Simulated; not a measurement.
Consider NiAgO₂ (space group P6_3/mmc, No. 194; a = 2.902 Å, c = 12.174 Å; ferromagnetic; a cell from a computed database, its experimental status unchecked). Axes: x lies along a and z along c of the hexagonal cell.

Level of theory: DFT with PBEsol, PAW potentials and a 420 eV plane-wave cutoff, without spin-orbit coupling.

Base values:

Magnetic state: ferromagnetic
Largest site moment: 0.59 μB
Pressure: 0.0 GPa

Now apply this change: strain tensor (xx, yy, zz, yz, xz, xy) = (+0.76, −1.97, −0.05, +0.68, −1.75, −0.48) %; the atoms relax in the strained cell.

### Question
Predict the new magnetic state.

### Answer
The magnetic state changes from ferromagnetic to antiferromagnetic (moments cancel).

### Question
Estimate the effect on the largest internal atomic displacement.

### Answer
The largest internal atomic displacement comes out as 0.035 Å.

### Question
What does the calculation give for the energy relative to the base after the change?

### Answer
The energy rises by 2.4 meV/atom.

### Question
Predict the new largest site moment.

### Answer
The largest site moment hardly moves (0.59 μB against 0.64 μB).

### Question
Estimate the effect on the pressure.

### Answer
The pressure (mean of the normal stresses, compression positive) goes from zero to 2.0 GPa.

The magnetic state is the one reached from the starting moments; the real material's order can differ, and small cells can't hold many antiferromagnetic ones. Without a gap, meshes like the base's 18×18×4 leave anisotropic stresses uncertain by several tenths of a GPa, and small strain energies with them. Whether these cells are dynamically stable was not tested. Seeded moments were not kept for strain tensor (xx, yy, zz, yz, xz, xy) = (+0.76, −1.97, −0.05, +0.68, −1.75, −0.48) %. No Hubbard U is applied, and correlation can decide whether such a compound is a metal.
